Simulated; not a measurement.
The parent structure is GaN in the wurtzite structure (space group P6_3mc, No. 186; a = 3.1827 Å, c = 5.1857 Å).

Perturbation: a negative pressure, −2 GPa.

Levels (PAW, earlier PAW set): PBEsol (420 eV, no spin-orbit coupling); r2SCAN (500 eV, without spin-orbit coupling); HSE06 (420 eV, spin-orbit coupling left out); PBEsol+SOC (420 eV, with spin-orbit coupling).

One geometry, relaxed with PBEsol, under each level:

The valence-band top lists the three highest levels at Γ (Kramers pairs under SOC), from the VBM.

| level | band gap | lowest conduction level above the VBM at special points | valence-band top at Γ | electron mass | pressure |
|---|---|---|---|---|---|
| PBEsol | 1.81 eV | Γ 1.81 eV; A 4.14 eV; L 4.26 eV; M 4.91 eV | 0.00, 0.00, -0.04 eV | 0.15 mₑ along c, 0.17 mₑ across (at Γ) | -20.0 kbar |
| r2SCAN | … | … | – | … | … |
| HSE06 | 3.11 eV | Γ 3.11 eV; A 5.60 eV; L 5.64 eV | – | – | – |
| PBEsol+SOC | 1.80 eV | Γ 1.80 eV; A 4.13 eV; L 4.26 eV; M 4.91 eV | 0.00, -0.01, -0.05 eV | 0.15 mₑ along c, 0.17 mₑ across (at Γ) | -20.2 kbar |

Task: Give the withheld r2SCAN results.

Result: 
- r2SCAN, band gap: 2.27 eV
- r2SCAN, lowest conduction level above the VBM at special points: Γ 2.27 eV; A 4.71 eV; L 4.86 eV; M 5.56 eV
- r2SCAN, electron mass: 0.17 mₑ along c, 0.18 mₑ across (at Γ)
- r2SCAN, pressure: -20.9 kbar

Single points use the geometry relaxed with PBEsol. Their cutoffs differ, which shifts pressures a little. Differences between runs with and without spin-orbit coupling are approximate. Load acts through the strain it causes; cell and atoms are relaxed under it. Effective masses come from finite differences of ±0.01 Å⁻¹. No phonon test of stability was made.
